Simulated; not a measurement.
Consider MgF2 (space group Pa-3, No. 205; a = 4.9537 Å; a cell from a computed database, its experimental status unchecked). Axes: x, y, z lie along the cube axes.

Method: PBEsol, PAW, cutoff 420 eV, no SOC.

Strains are applied to the cell and any free atomic positions relax; under biaxial strain the out-of-plane vector relaxes too.

One change was made to it. Results:

The energy rises by 19 meV/atom; the band gap increases by 0.247 eV to 7.06 eV; the pressure (mean of the normal stresses, compression positive) goes from zero to 68.3 kbar.

Problem. Name the change that was made.
A) uniaxial strain ε_zz = −0.92 %
B) uniaxial strain ε_zz = −5.44 %
C) biaxial strain +0.45 %, plane normal [111], relaxed out of plane

Solution. B, uniaxial strain ε_zz = −5.44 %. For comparison, the band gap in the other runs: uniaxial strain ε_zz = −0.92 % gives 6.87 eV; biaxial strain +0.45 %, plane normal [111], relaxed out of plane gives 6.76 eV.

Whether these cells are dynamically stable was not tested.
